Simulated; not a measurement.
A periodic model of amorphous silicon carbide (Si24C40): The frame is taken from the quench, at a set temperature of 300 K (mean kinetic temperature of the stretch 397 K), run with the CHGNet potential and a short-range wall. The volume is set by the preparation, not predicted. It is a model cell: composition and starting density were chosen by hand, and all elements were melted together. Levels lie close to the Fermi energy in this frame, and no moments were tried. The stretch lasted under a few ps.

```yaml
crystal:
  lattice:
    - [8.83692, 0.00000, 0.00000]
    - [0.00000, 8.83692, 0.00000]
    - [0.00000, 0.00000, 8.83692]
  atoms:
    - { symbol: Si, position: [0.40253, 0.44091, 0.52765] }
    - { symbol: Si, position: [0.75005, 0.62506, 0.18019] }
    - { symbol: Si, position: [0.65392, 0.36695, 0.11816] }
    - { symbol: Si, position: [0.97210, 0.63222, 0.74899] }
    - { symbol: Si, position: [0.11653, 0.84020, 0.66962] }
    - { symbol: Si, position: [0.91133, 0.39570, 0.39232] }
    - { symbol: Si, position: [0.23546, 0.17473, 0.55249] }
    - { symbol: Si, position: [0.41159, 0.66459, 0.66230] }
    - { symbol: Si, position: [0.94779, 0.00010, 0.26018] }
    - { symbol: Si, position: [0.00135, 0.45867, 0.05011] }
    - { symbol: Si, position: [0.50428, 0.15883, 0.20098] }
    - { symbol: Si, position: [0.28748, 0.30234, 0.91355] }
    - { symbol: Si, position: [0.18238, 0.90346, 0.32665] }
    - { symbol: Si, position: [0.03857, 0.10179, 0.93288] }
    - { symbol: Si, position: [0.77571, 0.04167, 0.49744] }
    - { symbol: Si, position: [0.46899, 0.72028, 0.16943] }
    - { symbol: Si, position: [0.85419, 0.79775, 0.01562] }
    - { symbol: Si, position: [0.69533, 0.06653, 0.02126] }
    - { symbol: Si, position: [0.54472, 0.52845, 0.88368] }
    - { symbol: Si, position: [0.53529, 0.25856, 0.65746] }
    - { symbol: Si, position: [0.82535, 0.36612, 0.67690] }
    - { symbol: Si, position: [0.27916, 0.05205, 0.04755] }
    - { symbol: Si, position: [0.82940, 0.92657, 0.72626] }
    - { symbol: Si, position: [0.23138, 0.68136, 0.94702] }
    - { symbol: C, position: [0.22985, 0.35280, 0.41520] }
    - { symbol: C, position: [0.06136, 0.30591, 0.90161] }
    - { symbol: C, position: [0.76320, 0.65701, 0.52321] }
    - { symbol: C, position: [0.84454, 0.42623, 0.19249] }
    - { symbol: C, position: [0.13394, 0.76734, 0.46918] }
    - { symbol: C, position: [0.42052, 0.90082, 0.81083] }
    - { symbol: C, position: [0.56836, 0.84109, 0.82136] }
    - { symbol: C, position: [0.38935, 0.04685, 0.85841] }
    - { symbol: C, position: [0.65223, 0.35306, 0.80417] }
    - { symbol: C, position: [0.35922, 0.16992, 0.75345] }
    - { symbol: C, position: [0.00814, 0.65003, 0.94885] }
    - { symbol: C, position: [0.54626, 0.71874, 0.36273] }
    - { symbol: C, position: [0.47031, 0.06609, 0.38843] }
    - { symbol: C, position: [0.18675, 0.62211, 0.24084] }
    - { symbol: C, position: [0.72466, 0.74086, 0.38564] }
    - { symbol: C, position: [0.60661, 0.69393, 0.76434] }
    - { symbol: C, position: [0.89927, 0.01597, 0.06217] }
    - { symbol: C, position: [0.22929, 0.34880, 0.23565] }
    - { symbol: C, position: [0.29843, 0.24619, 0.12924] }
    - { symbol: C, position: [0.77389, 0.70980, 0.68306] }
    - { symbol: C, position: [0.58154, 0.11657, 0.50004] }
    - { symbol: C, position: [0.68660, 0.26181, 0.93309] }
    - { symbol: C, position: [0.69657, 0.91269, 0.88829] }
    - { symbol: C, position: [0.17066, 0.48117, 0.17038] }
    - { symbol: C, position: [0.27237, 0.50176, 0.69715] }
    - { symbol: C, position: [0.31599, 0.02473, 0.42803] }
    - { symbol: C, position: [0.10126, 0.47244, 0.46747] }
    - { symbol: C, position: [0.03680, 0.33670, 0.72715] }
    - { symbol: C, position: [0.25702, 0.74231, 0.14780] }
    - { symbol: C, position: [0.79405, 0.88555, 0.36173] }
    - { symbol: C, position: [0.33145, 0.49470, 0.86579] }
    - { symbol: C, position: [0.46189, 0.64451, 0.46528] }
    - { symbol: C, position: [0.10425, 0.48929, 0.64884] }
    - { symbol: C, position: [0.04516, 0.18880, 0.63682] }
    - { symbol: C, position: [0.02635, 0.02045, 0.73840] }
    - { symbol: C, position: [0.78843, 0.49952, 0.52056] }
    - { symbol: C, position: [0.91737, 0.21019, 0.52251] }
    - { symbol: C, position: [0.13441, 0.62220, 0.39600] }
    - { symbol: C, position: [0.29853, 0.79990, 0.77932] }
    - { symbol: C, position: [0.57570, 0.56039, 0.09248] }
```

These are PBE, scalar-relativistic without spin-orbit coupling (plane waves to 420 eV, PAW) values and carry that method's errors. Sampling: one k-point at (1/4, 1/4, 1/4); Fermi-Dirac width 0.05 eV; no spin polarisation. One k-point is coarse where levels lie close to the Fermi energy, as here: forces can move by some tenths of an eV/Å on a denser mesh.

### Question
What static pressure (without the ions' kinetic part) does the frame have on this sampling and cutoff?

### Answer
3.48 GPa

### Question
Give the DFT forces beside those of the CHGNet potential, and the mean absolute difference of the components.

### Answer

```
atom     Fx     Fy     Fz  Fx CHGNet  Fy CHGNet  Fz CHGNet
----  -----  -----  -----  ---------  ---------  ---------
Si1   -1.09  -0.16  -1.87      -0.49      -0.39      -1.44
Si2    1.59   0.93   1.80       0.92       0.50       0.76
Si3    0.08  -1.98   0.87       0.19      -0.90       0.39
Si4   -0.51   1.54  -1.77      -0.84       0.57      -0.51
Si5    0.63  -0.74  -0.29       0.47      -0.14      -0.71
Si6   -0.56  -0.96   0.56      -0.28      -0.77       0.76
Si7    0.92  -0.49  -0.43       1.14       0.10      -0.20
Si8   -0.71   1.35  -0.33      -0.16       0.81       0.34
Si9   -1.51  -1.92   0.93      -0.29      -0.49       0.81
Si10   1.11  -0.42  -1.12       0.05      -0.39      -1.15
Si11   0.46  -0.45  -0.53      -0.81      -0.16      -0.52
Si12  -1.65   0.19   0.35      -1.58      -0.60       0.65
Si13   1.35   1.22  -1.53      -0.04      -0.27      -0.86
Si14   0.44  -1.24   0.34       0.61      -1.03       0.53
Si15  -0.88   0.97   0.14       0.11       1.20       0.60
Si16  -0.49   0.96  -0.06       0.02       0.45       0.08
Si17   0.52   0.96   0.08      -0.11       1.50      -0.28
Si18  -0.57   1.77  -0.31       0.45       1.39       0.49
Si19   0.73   0.12  -0.08       0.15      -0.31       0.51
Si20  -0.59  -1.69  -1.74      -1.15      -1.02      -0.98
Si21  -0.43  -0.04  -1.32       0.55       0.14      -1.03
Si22  -0.40  -1.50   0.78      -0.08      -0.28      -0.06
Si23  -0.55  -0.29  -1.10      -0.01      -0.19      -0.70
Si24  -1.32  -0.93  -0.34      -1.42      -0.84      -0.46
C25    0.61   0.35  -0.48      -0.12       0.13      -0.47
C26    0.75   1.17  -0.72       0.30       1.03      -0.86
C27    0.94  -3.08   0.87       0.85      -1.66       0.59
C28    0.76   0.82  -0.26       0.14      -0.10      -0.09
C29   -0.35  -1.24  -0.29      -0.45      -1.18       0.48
C30    2.85  -0.79   0.86       0.43       0.38      -0.08
C31   -1.43   0.29   0.80      -0.26      -0.07       0.64
C32   -1.07   2.30  -0.06      -0.64       1.32       0.26
C33    0.60   0.00  -0.22       1.21      -0.55       0.29
C34   -0.02   1.52   1.17       0.13       0.57      -0.01
C35    0.14  -0.04   0.50       0.13       1.04       0.32
C36    1.52   0.02   0.70       1.12       0.28       0.39
C37   -1.00   0.46   2.36       0.12       0.41       1.27
C38   -0.54  -0.79   0.83      -0.59      -0.35       0.70
C39   -1.48  -0.38  -1.18      -1.38       0.07      -0.77
C40    0.45  -1.05  -0.96       0.75      -0.92      -1.02
C41    0.27  -0.51   0.48      -0.19      -1.23       0.27
C42    0.17  -0.28   2.02       0.07       0.69       1.58
C43    2.04  -0.46  -0.07       1.47      -0.53       0.44
C44   -0.86   0.58   0.35      -0.38       0.29      -0.39
C45   -0.08   0.55  -0.12      -0.61      -0.07      -0.36
C46   -0.83  -0.40   2.45      -0.09      -0.06       0.27
C47    0.69  -0.34   0.36       0.85      -0.95       0.18
C48   -0.48  -1.22  -0.95       0.48      -0.82       0.21
C49    1.60  -0.09  -0.85       0.57      -0.26       0.08
C50    0.92   0.84  -0.62       1.52       0.87      -0.27
C51    1.19   0.22   0.43       1.22       0.02      -0.20
C52   -1.25   0.06   1.55      -0.96       0.16       1.62
C53   -0.29   0.15   2.62       0.30       0.70       1.74
C54    2.01   2.46  -0.92       0.91       0.44      -0.88
C55    0.02   2.12  -0.77      -0.43       1.72      -0.55
C56   -1.10  -1.26   0.30      -0.14      -0.42      -0.13
C57    0.46  -1.96   0.32       0.07      -1.42       0.62
C58   -0.29  -1.90  -0.65      -0.41      -1.07      -0.48
C59   -0.59   1.63  -1.03      -0.63       0.81      -0.48
C60   -0.15   1.43  -0.65      -0.73       1.07       0.37
C61   -1.66   0.07  -0.49      -1.18      -0.40      -0.48
C62    0.82   2.51   1.19       0.44       1.82      -0.02
C63   -0.87  -0.32  -0.66      -0.50      -0.28      -0.70
C64   -1.03  -0.63  -1.23      -0.76      -0.37      -1.13
```
(forces in eV/Å)
Mean absolute difference 0.518 eV/Å against an r.m.s. DFT component of 1.07 eV/Å.
